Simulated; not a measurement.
**A self-consistent single point of CuZn (P4mm, 2 atoms in the cell) with the unnamed code**

Level of theory: PBE (plane waves, PAW; the unnamed code).

This input was run:

Unnamed-code input:
```yaml
crystal:
  lattice:
    - [2.94115000, 0.00000000, 0.00000000]
    - [0.00000000, 2.94115000, 0.00000000]
    - [0.00000000, 0.00000000, 2.94115000]
  atoms:
    - { symbol: Zn, position_ang: [1.47057500, 1.47057500, 1.52057455] }
    - { symbol: Cu, position_ang: [0.00000000, 0.00000000, 0.00000000] }
basis:
  ecutwfc: 420.0 eV
kpoints:
  mp_grid:
    grid: [11, 11, 11]
hamiltonian:
  xc: pbe
  pseudopotentials:
    kind: paw
scf:
  occupations:
    method: gaussian
    width: 0.1 eV
output:
  forces: true
  eigenvalues: true
  stress: true
```

Output, abridged:

```
WARN dft: RAYON_NUM_THREADS=1 ignored (pool sized by the plan → 1); use --threads N
Pseudopotentials: kind: paw
Pseudopotential: Zn, paw, valence charge 12
Pseudopotential: Cu, paw, valence charge 19
Crystal: 2 atoms, lattice volume = 25.442 Å³
Basis set: ecut = 420 eV, 485 PW (Γ), exchange–correlation on 40×40×40 points (8 copies of the dense FFT grid, shifted against one another)
Bands: 20, of which v1, the nominal top of the filled ones, is band 16 counted from 1 (15 counted from 0)
Symmetry: 8 space group operations
Space group: P4mm (ITA 99), of the structure as read, at distance tolerance 2.9e-5 Å
k-points: 126 of 1331 (time reversal used)
Initial density: superposition of atomic densities (neutral atoms: chi_scale 0, normalization atom), corrected by the library's trained network
Initial wavefunctions: pseudopotential atomic-orbital guess
Eigensolver: davidson
Functional: x = pbe(κ = 0.804, μ = 0.2195149727645171), c = pbe(β = 0.06672455060314922)
SCF iter   1: F=—  HF=-9944.379395 eV  |F-HF|=—  |Δ(HF+E_count)|=         —  Δρ=2.05e-3  dr2=5.85e-4  ethr=1.77e-3  ⟨swp⟩=5.2  Hψ=10737  notcnv=0
all-band conjugate gradients solve this SCF's bands
preconditioner: auto → none
SCF iter   2: F=—  HF=-9944.379979 eV  |F-HF|=—  |Δ(HF+E_count)|=   5.84e-4  Δρ=4.89e-4  dr2=2.07e-5  ethr=1.89e-6  ⟨swp⟩=2.3  Hψ=5579  notcnv=0
SCF iter   3: F=—  HF=-9944.379979 eV  |F-HF|=—  |Δ(HF+E_count)|=   5.90e-7  Δρ=3.33e-4  dr2=9.97e-6  ethr=6.66e-8  ⟨swp⟩=2.0  Hψ=4000  notcnv=0
SCF iter   4: F=—  HF=-9944.379987 eV  |F-HF|=—  |Δ(HF+E_count)|=   7.15e-6  Δρ=6.08e-5  dr2=5.07e-7  ethr=3.22e-8  ⟨swp⟩=2.0  Hψ=3550  notcnv=0
iter 5 did not close the SCF: its close was put off for the readings that it lacked (scf_convergence_deferred on its scf_iter line)
SCF iter   5: F=-9944.379986 eV  HF=-9944.379986 eV  |F-HF|=2.23e-8  |Δ(HF+E_count)|=   2.62e-7  Δρ=9.07e-6  dr2=2.72e-8  ethr=1.64e-9  ⟨swp⟩=2.1  Hψ=3499  notcnv=0
SCF iter   6: F=-9944.379986 eV  HF=-9944.379986 eV  |F-HF|=4.58e-9  |Δ(HF+E_count)|=   6.05e-9  Δρ=5.30e-6  dr2=7.98e-9  ethr=8.77e-11  ⟨swp⟩=4.0  Hψ=9861  notcnv=0
SCF 1 converged in 6 iterations: F = -9944.379986 eV  dr2 = 7.98e-9
SCF converged after 6 iterations
Free energy (F): -9944.379986 eV
Harris-Foulkes:  -9944.379986 eV  (|F-HF|=4.58e-9)
Internal energy: -9944.377392 eV  (E = F + TS)
E sigma→0 (E₀):  -9944.378689 eV
Entropy (-TS):   -0.002594 eV (-1.297 meV/atom)
Fermi energy:    14.501981 eV
--- Per-component energies (eV) ---
  E_band       = -315.958410
  E_kinetic    = 431.757267
  E_local      = -5783.016930  (includes V_loc(G=0)·N_el)
  E_nonlocal   = 1001.044842
  E_hartree    = 2523.993570
  E_xc         = -227.855672
  E_vxc        = -169.014165  (∫ρ·V_xc dr)
  E_paw        = -3488.272136  (= ΣΔE_a)
  E_vpaw       = -844.712857  (= ΣTr[D̂ρ^β])
  E_aug_tail   = -0.000045  (compensation charges beyond the density's cutoff)
  E_ewald      = -4402.028289
  E_smearing   = -0.002594  (= −TS)
  E_closure    = 0.000000  (closes the sum)
  Σ components = -9944.379986   (vs F -9944.379986, Δ=0.00e0)
--- Forces (eV/Å), atoms counted from 1 ---
  atom   1  Zn     0.00000000     0.00000000    -0.24688398
  atom   2  Cu    -0.00000000     0.00000000     0.24686729
  max |Σ_I F_I| component: 1.67e-5 eV/Å
--- Stress (GPa, compression-positive) ---
        2.846186       0.000000       0.000000
        0.000000       2.846186       0.000000
        0.000000       0.000000       2.711455
  P = ⅓ Tr σ = 2.8013 GPa (28.013 kbar)
  The stress holds the Pulay correction. Without it, at fixed plane waves, as pw.x and ABINIT print it: P = 2.6548 GPa
--- Band table (eV; the first three rows and the last of 126) ---
  k-point 0: bands = ["-98.4240", "-55.7932", "-55.7932", "-55.7924", "4.1874", "6.7452", "6.7475", "7.4505", "7.4525", "7.4525", "11.0117", "11.0152", "11.8723", "11.8723", "11.8732", "20.7829", "20.7829", "20.7973", "25.8326", "25.8426"]
  k-point 1: bands = ["-98.4239", "-55.7932", "-55.7931", "-55.7931", "4.3374", "6.7628", "6.7798", "7.4392", "7.4392", "7.4573", "11.0059", "11.0253", "11.8214", "11.8214", "11.8671", "19.4794", "21.0118", "21.0118", "25.9208", "26.4055"]
  k-point 2: bands = ["-98.4238", "-55.7954", "-55.7930", "-55.7930", "4.7787", "6.8106", "6.8729", "7.4038", "7.4038", "7.4753", "10.9805", "11.0467", "11.6912", "11.6912", "11.8507", "17.2020", "21.6738", "21.6738", "26.1573", "26.7149"]
  k-point 125: bands = ["-98.4224", "-55.8014", "-55.8014", "-55.8006", "6.8567", "6.8761", "6.8768", "7.7288", "7.7288", "10.2299", "10.3309", "10.3324", "12.1004", "12.1012", "16.8793", "18.2318", "18.2411", "18.5268", "19.9823", "20.0007"]
```

The run converged in 6 iterations.

The starting cell has typed, rounded lattice constants, without a prior relaxation at this level. Its lattice was rescaled by up to half a per cent. One atom was moved a little off its site on purpose. Spin polarisation is off. The unnamed code's pressure includes its estimate of the finite-basis (Pulay) stress.
